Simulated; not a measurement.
Data:

End structure of Cl on the 1x1 (111) surface of fcc Al, one in a 2x1 cell, started at the site 'bridge Al-Al (span 2.9 Å)':

```
CELL_PARAMETERS angstrom
      5.71619     0.00000     0.00000
     -1.42905     2.47518     0.00000
      0.00000     0.00000    26.50000
ATOMIC_POSITIONS crystal
  Al 0.16667 0.66667 0.36842
  Al 0.66667 0.66667 0.36842
  Al 0.33333 0.33333 0.45674
  Al 0.83333 0.33333 0.45674
  Al 0.00882 0.00882 0.54767
  Al 0.49155 0.99155 0.54007
  Al 0.12590 0.62590 0.64667
  Al 0.62766 0.62766 0.62501
  Cl 0.12624 0.12624 0.71728
```

Set-up: 9 atoms, 7.0 Å thick at the start under the adsorbate (thin: gaps and levels are the slab's own); mesh 6x12x1; 0.1 eV smearing; dipole correction on; 4 atoms held, the rest relaxed; held to the start's symmetry, so lower structures may exist; no spin, no spin-orbit, no U, no dispersion correction. At the end it is bonded to 2 Al. In PBE it is, or lies within 0.03 eV of, the lowest of the starts that converged.

A negative adsorption energy means that the adsorbate is more stable on the surface than in its reference.

Problem. Estimate the work function of the top face that PBE returns for this input.

Solution. 4.96 eV

Problem. What is the computed adsorption energy against ½ Cl2(g) (PBE)?

Solution. -1.53 eV

Problem. Predict the change of the step from the bottom to the top vacuum level, against the clean slab from PBE.

Solution. 1.02 eV

Problem. What change of the work function does PBE give?

Solution. 0.93 eV
